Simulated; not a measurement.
Input:

End structure of the (32-52) surface of hcp Zn in its 1x1 cell, outermost plane spacing 0.17 Å in the ideal cut:

```yaml
crystal:
  lattice:
    - [5.72011, 0.00000, 0.00000]
    - [-0.85196, 10.41976, 0.00000]
    - [0.00000, 0.00000, 26.50000]
  atoms:
    - { symbol: Zn, position: [0.39243, 0.87125, 0.33096] }
    - { symbol: Zn, position: [0.47377, 0.27088, 0.33973] }
    - { symbol: Zn, position: [0.29308, 0.46957, 0.36869] }
    - { symbol: Zn, position: [0.88237, 0.87154, 0.33166] }
    - { symbol: Zn, position: [0.69543, 0.08163, 0.31639] }
    - { symbol: Zn, position: [0.79123, 0.47085, 0.36847] }
    - { symbol: Zn, position: [0.58872, 0.66882, 0.34912] }
    - { symbol: Zn, position: [0.18293, 0.07149, 0.31948] }
    - { symbol: Zn, position: [0.00320, 0.27338, 0.34380] }
    - { symbol: Zn, position: [0.08516, 0.66902, 0.34915] }
    - { symbol: Zn, position: [0.62430, 0.85277, 0.42620] }
    - { symbol: Zn, position: [0.72784, 0.26724, 0.42381] }
    - { symbol: Zn, position: [0.54529, 0.44997, 0.47239] }
    - { symbol: Zn, position: [0.12569, 0.84898, 0.42444] }
    - { symbol: Zn, position: [0.93964, 0.06269, 0.41405] }
    - { symbol: Zn, position: [0.05887, 0.44000, 0.46698] }
    - { symbol: Zn, position: [0.83326, 0.65029, 0.45005] }
    - { symbol: Zn, position: [0.41919, 0.06826, 0.41211] }
    - { symbol: Zn, position: [0.45213, 0.21971, 0.49893] }
    - { symbol: Zn, position: [0.33577, 0.64732, 0.44589] }
    - { symbol: Zn, position: [0.68389, 0.01136, 0.50070] }
    - { symbol: Zn, position: [0.98732, 0.20965, 0.49930] }
    - { symbol: Zn, position: [0.33544, 0.57369, 0.55411] }
    - { symbol: Zn, position: [0.21908, 0.00130, 0.50107] }
    - { symbol: Zn, position: [0.25202, 0.15275, 0.58789] }
    - { symbol: Zn, position: [0.83795, 0.57072, 0.54995] }
    - { symbol: Zn, position: [0.61234, 0.78101, 0.53302] }
    - { symbol: Zn, position: [0.73157, 0.15833, 0.58595] }
    - { symbol: Zn, position: [0.54552, 0.37203, 0.57556] }
    - { symbol: Zn, position: [0.12593, 0.77104, 0.52761] }
    - { symbol: Zn, position: [0.94337, 0.95377, 0.57619] }
    - { symbol: Zn, position: [0.04691, 0.36824, 0.57380] }
    - { symbol: Zn, position: [0.58605, 0.55199, 0.65085] }
    - { symbol: Zn, position: [0.66801, 0.94763, 0.65620] }
    - { symbol: Zn, position: [0.48828, 0.14952, 0.68052] }
    - { symbol: Zn, position: [0.08249, 0.55219, 0.65088] }
    - { symbol: Zn, position: [0.87999, 0.75016, 0.63153] }
    - { symbol: Zn, position: [0.97578, 0.13938, 0.68361] }
    - { symbol: Zn, position: [0.78885, 0.34947, 0.66834] }
    - { symbol: Zn, position: [0.37813, 0.75144, 0.63131] }
    - { symbol: Zn, position: [0.19744, 0.95013, 0.66027] }
    - { symbol: Zn, position: [0.27878, 0.34977, 0.66904] }
```

Set-up: 42 atoms, 10.4 Å thick at the start (thin: gaps and levels are the slab's own); mesh 7x4x1; 0.1 eV smearing; dipole correction on; all atoms relaxed, which moved them by up to 1.87 Å: the thin slab rebuilt itself, so its work function isn't that of a bulk-like (32-52) face; symmetry of the start imposed; no spin, no spin-orbit, no U.

**Question.** Predict the work function of the top face from PBE.

**Answer.** 4.17 eV
